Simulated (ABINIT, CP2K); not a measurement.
An ABINIT input for a self-consistent single point of Y (P1, 4 atoms in the cell) (DFT, PBE, plane waves, norm-conserving pseudopotentials (PseudoDojo nc-sr-05 PBE standard)):

```
# Y, PseudoDojo nc-sr-05 PBE standard
pp_dirpath "./"
pseudos "Y.upf"
acell 3*1.0
rprim
         6.8431178165    0.0000000000    0.0000000000
        -3.4215589082    5.9263134077    0.0000000000
         0.0000000000    0.0000000000   22.0177754445
natom 4
ntypat 1
znucl 39
typat 1 1 1 1
xred
         0.0024690000    0.9857840000    0.0069120000
         0.0165070000    0.0102340000    0.5011750000
         0.3292570000    0.6505600000    0.2363430000
         0.6517670000    0.3534210000    0.7555700000
ecut 980 eV
ixc 11
occopt 3
tsmear 0.1 eV
nband 29
kptopt 1
ngkpt 6 6 2
nshiftk 1
shiftk 0 0 0
nstep 100
tolvrs 1.0e-12
prtwf 0
prtden 0
enunit 2
```

Task: Give the CP2K input for the same structure, mesh, smearing and functional.

Result: This is the input that was run; spellings and numerical settings could be chosen otherwise.

```
&GLOBAL
  PROJECT y
  RUN_TYPE ENERGY_FORCE
  PRINT_LEVEL MEDIUM
&END GLOBAL
&FORCE_EVAL
  METHOD Quickstep
  STRESS_TENSOR ANALYTICAL
  &DFT
    BASIS_SET_FILE_NAME BASIS_MOLOPT
    POTENTIAL_FILE_NAME GTH_POTENTIALS
    &QS
      METHOD GPW
      EPS_DEFAULT 1E-10
    &END QS
    &MGRID
      CUTOFF 500
      REL_CUTOFF 60
      NGRIDS 5
    &END MGRID
    &SCF
      SCF_GUESS ATOMIC
      EPS_SCF 1E-6
      MAX_SCF 100
      ADDED_MOS 8
      &DIAGONALIZATION
        ALGORITHM STANDARD
      &END DIAGONALIZATION
      &MIXING
        METHOD BROYDEN_MIXING
        ALPHA 0.2
        NBUFFER 10
        BETA 1.5
      &END MIXING
      &SMEAR ON
        METHOD FERMI_DIRAC
        ELECTRONIC_TEMPERATURE [K] 1160.45
      &END SMEAR
    &END SCF
    &KPOINTS
      SCHEME MONKHORST-PACK 6 6 2
      GAMMA_CENTERED T
    &END KPOINTS
    &XC
      &XC_FUNCTIONAL PBE
      &END XC_FUNCTIONAL
    &END XC
    &PRINT
      &MO
        EIGENVALUES T
        OCCUPATION_NUMBERS T
        NDIGITS 8
        FILENAME mo
        &EACH
          QS_SCF 0
        &END EACH
        ADD_LAST NUMERIC
      &END MO
      &MULLIKEN ON
      &END MULLIKEN
    &END PRINT
  &END DFT
  &SUBSYS
    &CELL
      A 3.62122200 0.00000000 0.00000000
      B -1.81061100 3.13607000 0.00000000
      C 0.00000000 0.00000000 11.65130500
      PERIODIC XYZ
    &END CELL
    &COORD
      Y        0.03468044    -0.04458237     0.08053382
      Y        0.04124572     0.03209454     5.83934278
      Y        0.01440160     2.04020170     2.75370438
      Y        1.72028505     1.10835300     8.80337652
    &END COORD
    &KIND Y
      BASIS_SET DZVP-MOLOPT-SR-GTH-q11
      POTENTIAL GTH-PBE-q11
    &END KIND
  &END SUBSYS
  &PRINT
    &FORCES ON
    &END FORCES
    &STRESS_TENSOR ON
    &END STRESS_TENSOR
  &END PRINT
&END FORCE_EVAL
```

Basis settings and potentials, where a program has them, do not carry over. This input uses DFT PBE, GPW, DZVP-MOLOPT-SR-GTH basis, GTH-PBE potentials (GTH_POTENTIALS).

The starting cell was generated: these elements placed on a structure prototype, without a prior relaxation; it need not be a known phase or ordering of this composition. Its atoms were displaced at random from the sites of space group no. 194.
